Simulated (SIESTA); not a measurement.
**Several settings converged on a (001) slab of NaF (cut from a parent of space group no. 225; 8 atoms in the cell)**

```yaml
crystal:
  lattice:
    - [3.28373, 0.00000, 0.00000]
    - [-3.28373, 3.28373, 0.00000]
    - [0.00000, 0.00000, 20.96580]
  atoms:
    - { symbol: F, position: [0.00000, 0.50000, 0.44462] }
    - { symbol: F, position: [0.00000, 0.00000, 0.33388] }
    - { symbol: F, position: [0.00000, 0.50000, 0.66612] }
    - { symbol: F, position: [0.00000, 0.00000, 0.55537] }
    - { symbol: Na, position: [0.00000, 0.00000, 0.44462] }
    - { symbol: Na, position: [0.00000, 0.50000, 0.33388] }
    - { symbol: Na, position: [0.00000, 0.00000, 0.66612] }
    - { symbol: Na, position: [0.00000, 0.50000, 0.55537] }
```

Base method: GGA PBE, numerical atomic orbitals TZP, PseudoDojo PBE standard norm-conserving potentials (rewritten from UPF to PSML) (SIESTA).

Base settings: XC.functional = GGA; XC.authors = PBE; potentials = PseudoDojo PBE standard; PAO.BasisSize = TZP; PAO.EnergyShift = 0.005 Ry; MeshCutoff = 400 Ry; kgrid.MonkhorstPack = 5 5 1; OccupationFunction = FD; ElectronicTemperature = 116.05 K; MaxSCFIterations = 150.

Core times come from one kind of shared machine, to one figure; runs under 30 s give none.

**The k-point mesh**

Only quantities that move along the ladder and can be compared are tabulated.

| kgrid.MonkhorstPack | free energy less the last step's (meV/atom) | core time / last (rough) |
|---|---|---|
| 3 3 1 | -0.85 | 0.4 |
| 5 5 1 | 0.33 | 0.6 |
| 6 6 1 | 0.16 | 0.8 |
| 9 9 1 | 0.00 | 0.6 |
| 26 26 1 | 0.00 | 1 |

Coarsest kgrid.MonkhorstPack that holds the free energy within 0.5 meV/atom of the last step, with all finer ones: 5 5 1; the step before is off by 0.85 meV/atom.

**The depth of the slab**

On a (001) slab of NaF (cut from a parent of space group no. 225; 4 atoms in the cell), and deeper slabs.

The mesh stays at the base's, so the ladder's end is converged at best in this setting alone.

Only quantities that move along the ladder and can be compared are tabulated; forces are left out, as grid noise moves with the cell.

```csv
atoms,gap on the mesh (eV),core time / last (rough)
4,5.431,0.08
8,5.595,0.3
12,5.641,0.5
16,5.655,0.8
24,5.658,1
```

Smallest size that holds the gap on the mesh within 0.05 eV of the last step, with all finer ones: 12; the step before is off by 0.064 eV.

On the base run: the starting cell has typed, rounded lattice constants, without a prior relaxation at this level. The slab is cut from that crystal, and its faces are unrelaxed. Its lattice was rescaled by up to half a per cent. Spin polarisation is off, which suits this closed-shell insulator; a gap of a slab can lie between surface states. Values carry the incompleteness of an atom-centred basis.
